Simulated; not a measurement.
An input (PBE, PAW, 420 eV (scalar-relativistic without spin-orbit coupling)):

Input:
```yaml
crystal:
  lattice:
    - [2.7570061906, 0, 0]
    - [-0.9190020635, 2.5993303642, 0]
    - [0, 0, 24.0043445129]
  atoms:
    - { symbol: W, position: [0.25, 0.25, 0.3124434411] }
    - { symbol: W, position: [0.75, 0.75, 0.4062217205] }
    - { symbol: W, position: [1.25, 1.25, 0.5] }
    - { symbol: W, position: [1.75, 1.75, 0.5937782795] }
    - { symbol: W, position: [2.25, 2.25, 0.6875565589] }
basis: { ecutwfc: 420, ecutrho_ratio: 4, xc_grid: 2, fft_grid_basis: typed }
kpoints: { mp_grid: { grid: [18, 18, 1] } }
hamiltonian:
  xc: pbe
  dispersion: none
  pseudopotentials: { kind: paw }
scf: { occupations: { method: fermi_dirac, width: 0.05 }, convergence: { dr2_threshold: 0.0000000005 } }
relax: { f_tol: 0.01, max_steps: 50 }
output: { forces: true, stress: true }
checkpoint: { write: state.ck, write_every: 1000 }
```

Task: Which symmetry and how many k-points will the program report, and about how many plane waves at Γ?

Result: Space group Cmmm (ITA 65) with 8 operations, k-points 91 of 324, and 3415 plane waves at Γ.

No phonon test of stability was made. All final runs are without spin polarisation. The cell was made from W in the bcc (W type) structure (space group Im-3m, No. 229) by this change: a free-standing slab of 5 layers (5 atoms, 1 a layer) is cut normal to [110], with 15 Å of vacuum and the in-plane cell held at bulk.
